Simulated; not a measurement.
Consider ZrS2 in the CdI2 type structure (space group P-3m1, No. 164; a = 3.675 Å, c = 5.861 Å; layered, stacked along the Cartesian z axis). Axes: x lies along a and z along c of the hexagonal cell.

Level of theory: r2SCAN+rVV10, PAW, 500 eV (no spin-orbit coupling), earlier PAW set.

Strains are applied to the cell and any free atomic positions relax; under biaxial strain the out-of-plane vector relaxes too.

One change was made to it. Results:

The smallest direct gap rises by 0.11 eV, from 1.80 eV to 1.91 eV; the band gap goes up by 0.082 eV (1.16 eV → 1.25 eV); the pressure (mean of the normal stresses, compression positive) goes from zero to -0.29 GPa.

Q: Name the change that was made.
(A) biaxial strain +0.55 %, plane normal [001], relaxed out of plane
(B) uniaxial strain ε_yy = +1.29 %
(C) biaxial strain +0.21 %, plane normal [001], relaxed out of plane
(D) biaxial strain −1.56 %, plane normal [001], relaxed out of plane
(E) uniaxial strain ε_zz = +1.98 %

A: E, uniaxial strain ε_zz = +1.98 %. For comparison, the band gap in the other runs: uniaxial strain ε_yy = +1.29 % gives 1.18 eV; biaxial strain +0.55 %, plane normal [001], relaxed out of plane gives 1.19 eV; biaxial strain −1.56 %, plane normal [001], relaxed out of plane gives 1.08 eV; biaxial strain +0.21 %, plane normal [001], relaxed out of plane gives 1.17 eV.

No phonon test of stability was made.
